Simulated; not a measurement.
System: MgS (F-43m, No. 216, 2 atoms in the cell; start mp-13032; metastable phase). Method: HSE06 form with 10 % exact exchange (PAW).

Settings: plane-wave cutoff 460 eV, 8×8×8 k mesh, Fermi–Dirac smearing 0.01 eV, scalar-relativistic PAW data made under PBE.

Cell (relaxed with PBEsol):

```cif
data_MgS
_chemical_formula_sum 'Mg1 S1'
_space_group_name_H-M_alt 'P 1'
_space_group_IT_number 1
_cell_length_a 3.99642
_cell_length_b 3.99642
_cell_length_c 3.99642
_cell_angle_alpha 60.000
_cell_angle_beta 60.000
_cell_angle_gamma 60.000
loop_
_space_group_symop_operation_xyz
  'x, y, z'
loop_
_atom_site_label
_atom_site_type_symbol
_atom_site_fract_x
_atom_site_fract_y
_atom_site_fract_z
_atom_site_occupancy
Mg1 Mg 0.00000 0.00000 0.00000 1
S1 S 0.25000 0.25000 0.25000 1
```

Problem. What does this level give for the band gap?

Solution. 
- band gap: 3.91 eV (on the SCF k mesh) (direct)

Note: cell and atoms aren't relaxed at this level (pressure 1.0 GPa).

Static lattice: no zero-point or thermal effects.

It cost roughly 120 core-seconds of CPU time.

A start named mp-… is a Materials Project structure, which need not be a measured phase.
